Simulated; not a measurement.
## Effect of 7 layers on NaCl

Take NaCl in the rock salt structure (space group Fm-3m, No. 225; a = 5.6956 Å) as the base. Axes: x, y, z lie along the cube axes.

It is then changed as follows: a free-standing slab of 7 layers (14 atoms, 2 a layer) is cut normal to the z axis, with 15 Å of vacuum and the in-plane cell held at bulk.

The values are results of PBE (PAW; 420 eV plane waves; scalar-relativistic without spin-orbit coupling), earlier PAW set, not measurements. Settings: 8×8×1 k-points, 0.05 eV Fermi–Dirac smearing, for the changed cell.

The layer's space group (with vacuum) comes out as P4/mmm (No. 123) and the shortest interatomic distance drops by 5.7 pm (284.8 pm → 279.1 pm). The band gap drops by 0.02 eV to 4.98 eV and the gap character amounts to direct at Γ. The valence-band top at Γ (three highest levels, from the VBM) becomes 0.00, 0.00, -0.03 eV (base: 0.00, 0.00, 0.00 eV) and the excess energy per area of both faces (slab less bulk energy over the cell's area: twice a surface energy) comes out as 0.29 J/m². The thickness between the outermost nuclei comes out as 17.18 Å and the change of the spacing d23 from its bulk value of 2.848 Å comes out as +0.3 %.

The excess energy carries the mismatch between the slab's and the bulk's meshes. No phonon test of stability was made. Labels are those of the standard path for the cell's own space group.
